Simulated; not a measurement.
## TeO₂ (Pbca, No. 61)

These are PBEsol (PAW) values and carry that method's errors.

Numerical settings: plane-wave cutoff 520 eV, 6×6×4 k mesh (along the axes of the cell as run), Fermi–Dirac smearing 0.01 eV, scalar-relativistic PAW data made under PBE.

Cell (relaxed at this level):

```xyz
24
Lattice="5.3868 0.0000 0.0000 0.0000 5.6973 0.0000 0.0000 0.0000 11.8634" Properties=species:S:1:pos:R:3 pbc="T T T"
Te     0.1131     2.1393     1.4235
Te     2.5803     4.9880     1.4235
Te     2.8065     0.7093    10.4398
Te     2.8065     2.1393     4.5082
Te     2.5803     3.5579     7.3552
Te     0.1131     0.7093     7.3552
Te     5.2737     4.9880     4.5082
Te     5.2737     3.5579    10.4398
O      3.4976     0.9226     0.3583
O      4.5826     3.7712     0.3583
O      0.8042     1.9261    11.5051
O      0.8042     0.9226     5.5734
O      4.5826     4.7747     6.2900
O      3.4976     1.9261     6.2900
O      1.8892     3.7712     5.5734
O      1.8892     4.7747    11.5051
O      1.1867     0.4792     2.0546
O      1.5067     3.3278     2.0546
O      3.8801     2.3695     9.8088
O      3.8801     0.4792     3.8771
O      1.5067     5.2181     7.9863
O      1.1867     2.3695     7.9863
O      4.2001     3.3278     3.8771
O      4.2001     5.2181     9.8088
```

```json
{
  "bulk_modulus": "32.2 GPa",
  "band_gap": "2.07 eV"
}
```

Note: the bulk modulus comes from volumes at which shape and atoms were relaxed.

Spin–orbit coupling is not included.

It cost roughly 90 core-minutes of CPU time.

The program is a quantum-chemistry and plane-wave code.
